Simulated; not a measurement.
A periodic model of amorphous Si$_{96}$:

```xyz
96
Lattice="12.3101 0.2022 -0.0112 0.2022 12.5807 0.1069 -0.0112 0.1069 12.7671" Properties=species:S:1:pos:R:3 pbc="T T T"
Si     1.5031     0.5490     0.0059
Si     0.7350     0.6477     2.2740
Si     2.3612    12.4780     9.2734
Si    10.1081    12.0428    12.4632
Si     5.6825     8.6552     4.9912
Si     0.6340    12.5189     6.4377
Si     6.5568     2.4404     9.2172
Si     2.5503     1.0514     5.8357
Si    12.0719     0.2912     8.6514
Si     5.9928     7.0597    12.1579
Si     7.7103     9.7333    10.3246
Si    10.8537     0.7353     4.8826
Si     6.0382     2.8617     6.9821
Si     2.4436     9.5549     3.3557
Si     0.7309     9.4437     8.7495
Si    10.6846     3.3654     2.3836
Si     7.1177     7.5076    10.1674
Si     5.2429     6.8509     6.5251
Si     8.2315     0.7799    11.4334
Si     2.6301     2.2554     9.5208
Si     2.7532    11.8152     2.9145
Si     7.2997     7.8616     1.1483
Si     3.8573     5.7654     4.8118
Si     2.5220     6.5038    11.1645
Si     1.7184     4.7082    12.4466
Si     7.9012     7.9630     4.7208
Si     2.2175    10.3517    10.3634
Si     6.8574     5.0504     6.4238
Si     2.5732     9.2616     5.6463
Si     5.7069    11.5195     0.4297
Si     3.6847     2.5556     7.2978
Si    11.6467     9.2662     4.7020
Si     2.5962     9.6164    12.6083
Si     6.4480     0.3875     3.8624
Si     2.5956     4.3029     6.1456
Si     8.8495     5.8801     7.5444
Si    10.3827     4.5276     0.3472
Si     3.3917    11.5674     0.6813
Si     2.0210     5.5715     8.1897
Si    11.9900     4.7014    11.3394
Si     4.0771     6.2982     2.2622
Si    11.7076     3.5022     7.1409
Si     6.6405     1.0739     0.3921
Si     9.7892     5.0380     3.8182
Si     7.5863     9.9935     8.0123
Si     6.4507    12.0108     7.7281
Si     7.0457     0.9572     6.0411
Si     5.8101    10.8922    10.9755
Si     9.6089     8.4207     1.2141
Si     9.3652     9.8236     4.8826
Si    12.2714     6.9739     5.1309
Si     0.3334     9.6093     0.3188
Si     6.4424     4.6937     0.0798
Si    12.4035    12.0045    11.7732
Si     6.4551     5.8376     2.1596
Si     4.3515     9.6626     9.5612
Si    11.1991     6.7818    10.5836
Si     2.7220     2.6132    12.0723
Si    10.5148     6.3718     1.9692
Si     9.5844     1.4111     2.8458
Si     5.1755     7.4851     8.8148
Si    11.0781    10.8159     8.9537
Si     9.6625    10.8438     1.7659
Si     7.8452    10.9655     3.3528
Si     4.4926     8.5657     2.9555
Si     2.1804     6.9419     5.9581
Si    10.9375     8.6126    12.0398
Si     0.8710     7.2256     9.4936
Si    11.2625    12.1270     2.9422
Si     1.9483     4.8717     2.0377
Si     8.5407     4.4696    11.6367
Si     9.5716    10.7845     7.0964
Si     0.4194     8.8327     2.5679
Si     3.7712     7.5733    12.8253
Si     4.5044    10.5201     5.8737
Si     7.6348     7.8476     7.0285
Si     0.7164     3.7623     9.1502
Si     4.7549     3.4494    10.2625
Si     0.6441    10.1515     6.4342
Si     4.3283    12.4466     4.4997
Si     6.2674     9.7865     1.9808
Si    10.7063     5.4046     6.0413
Si     0.6619     2.9542     2.9917
Si     9.2774     0.5459     6.6246
Si     0.3819     6.4772     2.7922
Si     8.7570     2.6395    10.1305
Si    10.3231     1.9265     8.3037
Si     5.0485     2.8898    12.5599
Si     4.2141    11.4150     8.0128
Si     6.8490    12.7109     9.9192
Si     7.2836     2.1212     2.5036
Si     8.9906     6.0919     9.9261
Si     9.8709    10.3296    10.8946
Si     0.9492     2.8294     5.3372
Si     3.9369     5.5822     9.5689
Si     7.5722     5.5848     4.2230
```

The numbers are results of PBE, scalar-relativistic without spin-orbit coupling (plane waves to 420 eV, PAW), not measurements.

The cell was made by melting and quenching with the CHGNet potential and then relaxed with DFT. The hot cell started wider than the set density and was brought back towards it in steps. It is the lowest in DFT energy of 4 quenches. It is a model cell: composition and starting density were chosen by hand, and all elements were melted together. No dispersion term was used. Its density started from a set value of 2.21 and ended at 2.27 g/cm³. The simulated quench (nominally 120 K/ps over its main leg) is rapid and tends to freeze in more defects than a deposited or slowly cooled glass has. One small periodic cell is one sample of the glass; other quenches scatter about these values. Volume and shape were free in the relaxation.

Cut-offs for bonds: Si-Si 2.72 Å.

Give the coordination numbers, mean bond lengths and angles.


The mean coordination of Si comes out as 4.04 (2 with 3, 88 with 4, 6 with 5), the mean Si-Si bond is 2.391 Å (spread 0.063 Å, 194 counted) and the bond angle at Si is mean 108.1°, spread 16.4°.

Which atoms depart from the most common coordination of their element?

Si18 has 5 (Si61 2.38 Å, Si5 2.41 Å, Si28 2.42 Å, Si23 2.46 Å, Si76 2.64 Å); Si20 has 5 (Si3 2.43 Å, Si77 2.46 Å, Si31 2.48 Å, Si78 2.55 Å, Si58 2.58 Å); Si35 has 5 (Si23 2.35 Å, Si94 2.35 Å, Si31 2.36 Å, Si39 2.47 Å, Si66 2.68 Å); Si39 has 5 (Si95 2.36 Å, Si68 2.40 Å, Si77 2.43 Å, Si35 2.47 Å, Si66 2.62 Å); Si41 has 5 (Si65 2.41 Å, Si55 2.42 Å, Si74 2.51 Å, Si70 2.57 Å, Si23 2.61 Å); Si54 has 3 (Si4 2.40 Å, Si1 2.41 Å, Si52 2.47 Å); Si66 has 5 (Si23 2.35 Å, Si51 2.37 Å, Si29 2.37 Å, Si39 2.62 Å, Si35 2.68 Å); Si91 has 3 (Si34 2.36 Å, Si60 2.43 Å, Si43 2.44 Å).
